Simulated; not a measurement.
W on the (0001) surface of 4H silicon carbide (H on every top atom; a constructed slab, bottom: 1 H on 1 bottom sites), one in a cell of 33 Å², started at the site 'hollow H-H-H over C at depth 2.1 Å'

Calculation: PBE (plane waves to 420 eV, PAW).

Slab: 41 atoms, 10.8 Å thick at the start with caps and adatoms under the adsorbate (thin: gaps and levels are the slab's own); k 4x4x1, smearing 0.01 eV, dipole-corrected; 20 atoms held, the rest relaxed; start symmetry kept, larger cells not searched; spin-polarised, ending with about 6.0 μB a cell; orders that need a larger cell were not tried, no spin-orbit, no U, no dispersion correction. At the end its nearest neighbours are 3 H at 2.12 Å; the nearest Si, at 3.23 Å, is too far for a W–Si bond. In PBE this state lies 0.06 eV over the lowest of the starts that converged ('bridge H-H (span 3.1 Å)').

| Quantity | Value |
|---|---|
| adsorption energy against an atom of bcc W | 7.88 eV |
| change of the step from the bottom to the top vacuum level, against the clean slab | 0.62 eV |
| energy released by relaxation | 0.18 eV |
| height of the binding atom over the mean of the host atoms within 0.3 Å of the top one | 2.163 bohr |
| magnetic moment of the cell | 6.00 μB |
| nearest host atoms of the binding atom | H at 2.12 Å, H at 2.12 Å, H at 2.12 Å |
| largest move of a host atom | 0.06 Å |
| cost | around 11 core-minutes (rough) |

A negative adsorption energy means that the adsorbate is more stable on the surface than in its reference.
